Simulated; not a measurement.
Related cells compared by their band gap.

Cell A: Al2BN3 (Cmc2₁), 12 atoms in the cell; this is a structure built by hand that this text hasn't matched to a measured one, k-point mesh 8×8×8 on the run's own vectors.
```xyz
12
Lattice="0.0000 0.0000 -4.6809 4.4512 -2.5587 0.0000 -4.4512 -2.5587 0.0000" Properties=species:S:1:pos:R:3 pbc="T T T"
B      0.0000    -1.7727    -2.3450
B      0.0000    -3.3448    -0.0046
N      0.0000    -1.9107    -0.7135
N      0.0000    -3.2067    -3.0539
Al    -1.4349    -4.2322    -2.3614
Al    -1.4349    -0.8852    -0.0210
N     -1.3133    -4.1570    -0.4626
N     -1.3133    -0.9604    -2.8030
Al     1.4349    -4.2322    -2.3614
Al     1.4349    -0.8852    -0.0210
N      1.3133    -4.1570    -0.4626
N      1.3133    -0.9604    -2.8030
```

Cell B: AlB2N3 (Cmc2₁), 12 atoms in the cell; this is a structure built by hand that this text hasn't matched to a measured one, k-point mesh 8×8×8 on the run's own vectors.
```xyz
12
Lattice="0.0000 0.0000 -4.4109 4.1570 -2.3876 0.0000 -4.1570 -2.3876 0.0000" Properties=species:S:1:pos:R:3 pbc="T T T"
Al     0.0000    -3.2469    -2.1570
Al     0.0000    -1.5282    -4.3625
N      0.0000    -3.3989    -4.0499
N      0.0000    -1.3762    -1.8444
B     -1.4451    -0.7601    -2.2170
B     -1.4451    -4.0150    -4.4224
N     -1.5886    -0.6931    -3.8102
N     -1.5886    -4.0821    -1.6047
B      1.4451    -0.7601    -2.2170
B      1.4451    -4.0150    -4.4224
N      1.5886    -0.6931    -3.8102
N      1.5886    -4.0821    -1.6047
```

Computed with an electronic-structure code (plane waves, PAW), the program's default PAW set, cutoff 420 eV, 500 eV for r2SCAN. The structures are at rest with PBE; other levels are single points on them. Neutral cells; Fermi-Dirac smearing of at most 0.05 eV in the solids, energies taken to zero width. The lattices are those relaxed with PBE, so at other levels the solids can be strained, which adds to the spread. No structure search was made; lower ones may exist. A dispersion term ran beside these levels; it doesn't touch the electrons. Gaps are highest filled to lowest empty Kohn-Sham level on the run's k-point mesh, states of defects and surfaces included; edges off the mesh make the true gap smaller, and under 0.08 eV counts as none.

Problem. Give the band gap (eV) at the level r2SCAN, cell by cell.

Solution. 
```json
[
 {"cell": "A", "r2SCAN": "5.29 (indirect)"},
 {"cell": "B", "r2SCAN": "5.54 (direct)"}
]
```

With r2SCAN the value of B exceeds that of A by 0.25 eV.

Problem. How do the other levels compare?

Solution. 
```tsv
system	PBE
A	4.71 (indirect)
B	4.98 (direct)
```

With PBE the value of B exceeds that of A by 0.27 eV.

The program is an electronic-structure code.
